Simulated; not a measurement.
VPt3: response to strain

Consider VPt$_{3}$ in the Cu3Au type structure (space group Pm-3m, No. 221; ferromagnetic; relaxed with 0.1 eV smearing).

```
VPt3
1.0
    3.87067     0.00000     0.00000
    0.00000     3.87067     0.00000
    0.00000     0.00000     3.87067
V Pt
1 3
Direct
  0.00000   0.00000   0.00000
  0.50000   0.50000   0.00000
  0.00000   0.50000   0.50000
  0.50000   0.00000   0.50000
```

Cartesian axes are those of the cell as printed.

Strains are applied to the cell and any free atomic positions relax; under biaxial strain the out-of-plane vector relaxes too; under stress the whole cell relaxes.

Computed with PBEsol (plane waves to 420 eV, PAW, no SOC).

Notes on the quantities. pressure: mean of the normal stresses, compression positive.

```csv
case,pressure,volume per atom
base,0.0 GPa,14.50 Å³
"biaxial strain −2.09 %, plane normal [001], relaxed out of plane",6.1 GPa,14.21 Å³
"biaxial strain +1.62 %, plane normal [001], relaxed out of plane",-3.6 GPa,14.71 Å³
"biaxial strain +1.71 %, plane normal [001], relaxed out of plane",-3.8 GPa,14.72 Å³
"biaxial strain +2.31 %, plane normal [110], relaxed out of plane",-7.1 GPa,14.94 Å³
isotropic strain −3.89 %,43.7 GPa,12.87 Å³
"uniaxial stress, 5 GPa tension along x",–,14.59 Å³
```

The magnetic state is the one reached from the starting moments; the real material's order can differ, and small cells can't hold many antiferromagnetic ones. Stability under load was not tested beyond the relaxation.

The program is a quantum-chemistry and plane-wave code.
